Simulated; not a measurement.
Consider AlP in the zinc blende structure (space group F-43m, No. 216; a = 5.4786 Å).

Calculations: r2SCAN, spin-orbit coupling left out.

Base values:

| Item | Value |
|---|---|
| Density | 2.34 g/cm³ |
| Valley order | X along ⟨100⟩ 1.93 eV; L along ⟨111⟩ 3.28 eV |
| Smallest direct gap | 3.91 eV |

Now apply this change: hydrostatic tension (pressure −1 GPa).

**Question.** Estimate the effect on the density.

**Answer.** The density shrinks by 0.03 g/cm³, from 2.34 g/cm³ to 2.31 g/cm³.

**Question.** What does the calculation give for the valley order after the change?

**Answer.** The valley order (the lowest conduction-band minima on the path, energy above the VBM, named in the base's zone) changes from X along ⟨100⟩ 1.93 eV; L along ⟨111⟩ 3.28 eV to X along ⟨100⟩ 1.95 eV; L along ⟨111⟩ 3.24 eV.

**Question.** What happens to the smallest direct gap?

**Answer.** The smallest direct gap falls by 0.103 eV (3.91 eV → 3.80 eV).

Load acts through the strain it causes; cell and atoms are relaxed under it. No phonon test of stability was made.
